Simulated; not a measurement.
Starting geometry of a relaxation of a model of amorphous C$_{96}$, as a relaxation without the moments of this run left it. It is a model cell: composition and starting density were chosen by hand, and all elements were melted together.

```
CELL_PARAMETERS angstrom
      9.76284     0.00000     0.00000
      0.00000     9.76284     0.00000
      0.00000     0.00000     9.76284
ATOMIC_POSITIONS crystal
  C  0.73347 0.44888 0.91217
  C  0.01464 0.91324 0.52482
  C  0.21420 0.59539 0.20057
  C  0.02834 0.82198 0.12497
  C  0.65412 0.75339 0.34749
  C  0.77061 0.92312 0.93698
  C  0.77491 0.60824 0.68178
  C  0.05040 0.87071 0.89670
  C  0.04301 0.38973 0.29055
  C  0.40766 0.79885 0.72277
  C  0.73099 0.15150 0.49129
  C  0.28015 0.46835 0.24847
  C  0.76767 0.26907 0.57487
  C  0.85952 0.42750 0.13879
  C  0.75886 0.47955 0.46388
  C  0.86883 0.50103 0.73802
  C  0.41913 0.01221 0.16569
  C  0.49461 0.13056 0.52756
  C  0.79780 0.97968 0.21535
  C  0.73764 0.59502 0.54084
  C  0.32940 0.20971 0.69558
  C  0.54786 0.30096 0.72539
  C  0.02814 0.92768 0.76570
  C  0.11458 0.87583 0.64682
  C  0.67290 0.68505 0.77733
  C  0.78285 0.37913 0.02308
  C  0.16192 0.73234 0.70240
  C  0.73357 0.69794 0.98544
  C  0.23486 0.97868 0.65001
  C  0.09882 0.40751 0.81849
  C  0.27737 0.97436 0.17796
  C  0.23621 0.44053 0.79170
  C  0.20574 0.28539 0.42830
  C  0.51827 0.88686 0.47767
  C  0.51801 0.52831 0.12673
  C  0.59867 0.19307 0.42862
  C  0.03299 0.69457 0.05525
  C  0.58080 0.78493 0.56511
  C  0.76369 0.40272 0.77542
  C  0.03176 0.92961 0.02281
  C  0.54972 0.75154 0.69851
  C  0.46094 0.99476 0.55365
  C  0.78511 0.89464 0.09162
  C  0.06654 0.07158 0.04216
  C  0.81867 0.04271 0.47001
  C  0.99414 0.90001 0.37593
  C  0.52855 0.22974 0.12466
  C  0.84890 0.36213 0.49777
  C  0.56438 0.87340 0.34436
  C  0.85993 0.96941 0.34191
  C  0.18273 0.37873 0.32413
  C  0.00329 0.46255 0.16228
  C  0.91290 0.99997 0.73194
  C  0.90875 0.99622 0.57948
  C  0.19584 0.07777 0.10569
  C  0.66578 0.70544 0.48188
  C  0.68844 0.32071 0.69002
  C  0.91970 0.34924 0.36082
  C  0.74320 0.75299 0.11547
  C  0.86249 0.15340 0.93950
  C  0.05807 0.65279 0.78693
  C  0.68533 0.43645 0.32975
  C  0.43906 0.50747 0.87356
  C  0.07139 0.85294 0.26757
  C  0.37254 0.92941 0.66392
  C  0.04328 0.72330 0.90913
  C  0.66299 0.16544 0.10936
  C  0.17997 0.19698 0.51722
  C  0.66373 0.03960 0.18554
  C  0.24434 0.25432 0.93443
  C  0.46373 0.36639 0.82570
  C  0.73828 0.79012 0.88178
  C  0.76793 0.22299 0.02903
  C  0.41090 0.44249 0.20387
  C  0.22201 0.84996 0.23812
  C  0.54350 0.97171 0.23216
  C  0.45841 0.21602 0.64357
  C  0.32094 0.56218 0.80519
  C  0.29449 0.70335 0.75101
  C  0.08249 0.57508 0.12691
  C  0.82858 0.03488 0.86275
  C  0.28758 0.17473 0.04308
  C  0.00272 0.51188 0.77798
  C  0.26732 0.71923 0.22893
  C  0.81550 0.38260 0.26772
  C  0.58261 0.31281 0.34867
  C  0.63444 0.54659 0.22310
  C  0.52560 0.55758 0.98530
  C  0.42128 0.13917 0.08792
  C  0.22543 0.12249 0.62919
  C  0.32203 0.31178 0.81421
  C  0.66357 0.58627 0.91923
  C  0.69674 0.68330 0.22797
  C  0.10151 0.27823 0.90220
  C  0.01199 0.17983 0.95381
  C  0.49209 0.32197 0.23154
```

Level of theory: PBE-D3(BJ), scalar-relativistic without spin-orbit coupling (plane waves to 420 eV, PAW). Sampling: one k-point at (1/4, 1/4, 1/4); Fermi-Dirac width 0.01 eV; collinear spin, started from moments on atoms (at the end a net moment of 0.0 μB, with unpaired spins of both signs, a broken-symmetry state; no other order was tried). One k-point is coarse where levels lie close to the Fermi energy, as here: forces can move by some tenths of an eV/Å on a denser mesh. The cell may change its volume, not its shape.

Bonds are counted up to C-C 1.76 Å.

Task: What does the relaxation do?

Result: The energy falls by 0 meV/atom in 4 steps, and the largest force component goes from 0.10 to 0.028 eV/Å. The calculation finished and met its thresholds. The volume changes by +0.0 %, to 930.6 Å³ (the energy change holds a step of up to some meV/atom where a fresh plane-wave basis is taken at the new cell). Stress components of up to 4.0 GPa stay. Mean coordination at one set of cut-offs (metal atoms count anions alone where O, N, F or Cl are present): C 3.02 to 3.02.
